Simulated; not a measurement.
Consider the following.

A slab with vacuum along the third vector:

```xyz
11
Lattice="3.6083 0.0000 0.0000 1.8041 6.2256 0.0000 0.0000 0.0000 27.0000" Properties=species:S:1:pos:R:3 pbc="T T T"
Y      3.6082     4.5970     8.3912
Y      3.6083     0.9987     9.6947
C      3.6082     5.7533    10.3635
Y      1.8042     4.1629    11.2348
Y      1.8041     0.4634    12.7247
C      1.8041     5.1800    13.5000
Y      3.6083     3.6710    14.2753
Y      1.8041     6.1971    15.7652
C      3.6083     4.6067    16.6365
Y      1.8041     3.1356    17.3053
Y      3.6083     5.7630    18.6088
```

Set-up: 11 atoms, C3Y8, 10.7 Å thick at the start; mesh 11x6x1; 0.1 eV smearing; dipole correction on; all atoms relaxed; held to the part of the start's symmetry that mesh and held atoms allow; no spin, no spin-orbit, no U.

### Question
Give the work function of the top face at the level PBE.

### Answer
3.03 eV
